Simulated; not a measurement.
**C (model structure, P1, No. 1, 8 atoms in the cell)**

Method: r²SCAN+rVV10 (PAW).

Settings: plane-wave cutoff 560 eV, 14×12×12 k mesh (along the axes of the cell as run), Fermi–Dirac smearing 0.05 eV, scalar-relativistic PAW data made under PBE.

Cell (relaxed at this level):

```yaml
crystal:
  lattice:
    - [4.24076, 0.94117, -0.44462]
    - [2.54139, 4.30666, -0.01984]
    - [-0.22007, 0.17856, 4.80986]
  atoms:
    - { symbol: C, position: [0.69558, 0.26653, 0.71057] }
    - { symbol: C, position: [0.44258, 0.08742, 0.37032] }
    - { symbol: C, position: [0.62794, 0.57628, 0.77552] }
    - { symbol: C, position: [0.61821, 0.83805, 0.89482] }
    - { symbol: C, position: [0.99058, 0.43165, 0.34426] }
    - { symbol: C, position: [0.68908, 0.81640, 0.20329] }
    - { symbol: C, position: [0.61630, 0.03644, 0.68602] }
    - { symbol: C, position: [0.79680, 0.41200, 0.54125] }
```

* **band gap**: 0.04 eV (under three smearing widths, so not firm)
* **smallest direct gap on the k points sampled**: 0.26 eV
* **direct gap at Γ**: 1.19 eV

Static lattice: no zero-point or thermal effects.

A model structure was made by putting elements into a prototype or built by hand; it is no filed structure and need not be a known phase.

The program is a code for electronic structure.
